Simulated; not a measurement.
H-capped BN nanowire along [111], 14 atoms a period besides the caps

Levels: PBE (plane waves to 420 eV, PAW); r2SCAN (plane waves to 500 eV, PAW); the program with HSE06. Unmarked values and the geometry are of the first. Mesh 1×1×6. No spin polarisation. Periodic along z alone, with about 11 Å of vacuum beside it. An idealised model, cut from the bulk lattice. Only distortions within the start's symmetry and period were free. HSE06 ran on a 1×1×3 mesh and at PBE's edge points. Buckling under compression is shut out by symmetry and the short period.

| Item | Value |
|---|---|
| period along the axis (32 atoms) | 6.404 Å |
| largest distance between nuclei across the axis | 5.10 Å |
| energy over the bulk BN and H2 molecule | +120 meV per atom other than the caps |
| PBE gap | 4.82 eV, indirect, from the zone edge to Γ |
| electron mass along the axis (PBE) | 3.1 mₑ |
| hole mass along the axis (PBE) | 1.9 mₑ |
| valence and conduction edges under the vacuum level (PBE) | 5.92 and 1.10 eV |
| r2SCAN gap at this geometry | 5.61 eV |
| HSE06 gap at this geometry | 5.96 eV |
| axial stiffness dF/dε | 79 nN |

```yaml
crystal:
  lattice:
    - [16.50000, 0.00000, 0.00000]
    - [0.00000, 15.50000, 0.00000]
    - [0.00000, 0.00000, 6.40439]
  atoms:
    - { symbol: B, position: [0.40557, 0.50000, 0.33154] }
    - { symbol: N, position: [0.40868, 0.50000, 0.58136] }
    - { symbol: B, position: [0.45047, 0.41554, 0.66320] }
    - { symbol: N, position: [0.45238, 0.41906, 0.91341] }
    - { symbol: B, position: [0.45047, 0.58446, 0.66320] }
    - { symbol: N, position: [0.45238, 0.58094, 0.91341] }
    - { symbol: B, position: [0.49628, 0.50000, 0.01008] }
    - { symbol: N, position: [0.49629, 0.50000, 0.24899] }
    - { symbol: B, position: [0.54165, 0.41637, 0.33154] }
    - { symbol: N, position: [0.54009, 0.41924, 0.58137] }
    - { symbol: B, position: [0.54165, 0.58363, 0.33154] }
    - { symbol: N, position: [0.54009, 0.58076, 0.58137] }
    - { symbol: B, position: [0.58791, 0.50000, 0.66322] }
    - { symbol: N, position: [0.58408, 0.50000, 0.91341] }
    - { symbol: H, position: [0.36922, 0.43496, 0.27510] }
    - { symbol: H, position: [0.36922, 0.56504, 0.27510] }
    - { symbol: H, position: [0.34898, 0.50000, 0.62458] }
    - { symbol: H, position: [0.41527, 0.35062, 0.60931] }
    - { symbol: H, position: [0.39507, 0.41640, 0.97630] }
    - { symbol: H, position: [0.47885, 0.36490, 0.97633] }
    - { symbol: H, position: [0.41527, 0.64938, 0.60931] }
    - { symbol: H, position: [0.39507, 0.58360, 0.97630] }
    - { symbol: H, position: [0.47885, 0.63510, 0.97633] }
    - { symbol: H, position: [0.50693, 0.35033, 0.27510] }
    - { symbol: H, position: [0.61274, 0.41538, 0.27512] }
    - { symbol: H, position: [0.56993, 0.36420, 0.62461] }
    - { symbol: H, position: [0.50693, 0.64967, 0.27510] }
    - { symbol: H, position: [0.61274, 0.58462, 0.27512] }
    - { symbol: H, position: [0.56993, 0.63580, 0.62461] }
    - { symbol: H, position: [0.65833, 0.50000, 0.60934] }
    - { symbol: H, position: [0.61490, 0.44850, 0.97634] }
    - { symbol: H, position: [0.61490, 0.55150, 0.97634] }
```
